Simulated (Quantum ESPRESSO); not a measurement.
**Converging the k-point mesh: CdF₂ (I4mm, 3 atoms in the cell)**

```yaml
crystal:
  lattice:
    - [0.00000, 2.68691, 2.68691]
    - [2.68691, 0.00000, 2.68691]
    - [2.68691, 2.68691, 0.00000]
  atoms:
    - { symbol: Cd, position: [0.00930, 0.00930, 0.99070] }
    - { symbol: F, position: [0.25000, 0.25000, 0.25000] }
    - { symbol: F, position: [0.75000, 0.75000, 0.75000] }
```

Method: PBEsol, GBRV 1.5 ultrasoft (PBESOL) pseudopotentials (plane waves; Quantum ESPRESSO).

Base settings: ecutwfc = 40 Ry; ecutrho = 200 Ry; occupations = smearing; smearing = fd; degauss = 0.00147 Ry; potentials = {Cd: cd_pbesol_v1.uspp.F.UPF, F: f_pbesol_v1.4.uspp.F.UPF}; K_POINTS = automatic 8 8 8 0 0 0; conv_thr = 1e-09 Ry.

The second cell is the first with its lattice scaled by 0.98.

Only quantities that move along the ladder and can be compared are tabulated.

The count of work is k-points × plane waves × bands × iterations; it is no time. 

The starting cell has typed, rounded lattice constants, without a prior relaxation at this level. Its lattice was rescaled by up to half a per cent. One atom was moved a little off its site on purpose.

| K_POINTS | free energy less the last step's (meV/atom) | energy of the compressed cell less the first (meV/atom) | pressure (GPa) | largest difference of a force vector from the last step's (eV/Å) | gap on the mesh (eV) | count of work / last |
|---|---|---|---|---|---|---|
| automatic 2 2 2 0 0 0 | 40.17 | 26.96 | 1.14 | 0.008 | 2.969 | 0.0043 |
| automatic 3 3 3 0 0 0 | 2.59 | 25.14 | 0.81 | 0.001 | 3.117 | 0.0064 |
| automatic 4 4 4 0 0 0 | 0.40 | 24.58 | 0.69 | 0.001 | 2.917 | 0.014 |
| automatic 5 5 5 0 0 0 | 0.01 | 24.52 | 0.69 | 0.003 | 2.999 | 0.017 |
| automatic 6 6 6 0 0 0 | 0.06 | 24.44 | 0.70 | 0.000 | 2.938 | 0.032 |
| automatic 7 7 7 0 0 0 | 0.01 | 24.57 | 0.70 | 0.000 | 2.977 | 0.043 |
| automatic 8 8 8 0 0 0 | 0.02 | 24.55 | 0.70 | 0.000 | 2.918 | 0.063 |
| automatic 9 9 9 0 0 0 | 0.00 | 24.61 | 0.71 | 0.000 | 2.947 | 0.080 |
| automatic 10 10 10 0 0 0 | 0.00 | 24.58 | 0.70 | 0.000 | 2.926 | 0.11 |
| automatic 11 11 11 0 0 0 | -0.02 | 24.62 | 0.71 | 0.000 | 2.941 | 0.13 |
| automatic 12 12 12 0 0 0 | -0.01 | 24.64 | 0.71 | 0.000 | 2.918 | 0.17 |
| automatic 14 14 14 0 0 0 | 0.00 | 24.58 | 0.70 | 0.000 | 2.922 | 0.26 |
| automatic 15 15 15 0 0 0 | -0.01 | 24.62 | 0.71 | 0.000 | 2.930 | 0.31 |
| automatic 17 17 17 0 0 0 | 0.00 | 24.60 | 0.71 | 0.000 | 2.927 | 0.43 |
| automatic 19 19 19 0 0 0 | -0.01 | 24.62 | 0.71 | 0.000 | 2.926 | 0.59 |
| automatic 21 21 21 0 0 0 | 0.00 | 24.60 | 0.71 | 0.000 | 2.924 | 0.78 |
| automatic 23 23 23 0 0 0 | 0.00 | 24.61 | 0.71 | 0.000 | 2.923 | 1.0 |

Coarsest K_POINTS that holds the free energy within 1 meV/atom of the last step, with all finer ones: automatic 4 4 4 0 0 0, at 0.014 of the last step's count of work; the step before is off by 2.6 meV/atom.

Coarsest K_POINTS that holds the pressure within 0.2 GPa of the last step, with all finer ones: automatic 3 3 3 0 0 0, at 0.0064 of the last step's count of work; the step before is off by 0.43 GPa.

The energy difference between the two cells stays within 1 meV/atom of the last step's from automatic 3 3 3 0 0 0 on, the total only from automatic 4 4 4 0 0 0 on: much of the error is common to both cells and cancels.

The gap on the mesh jumps up and down from mesh to mesh; it is no smooth measure of convergence.
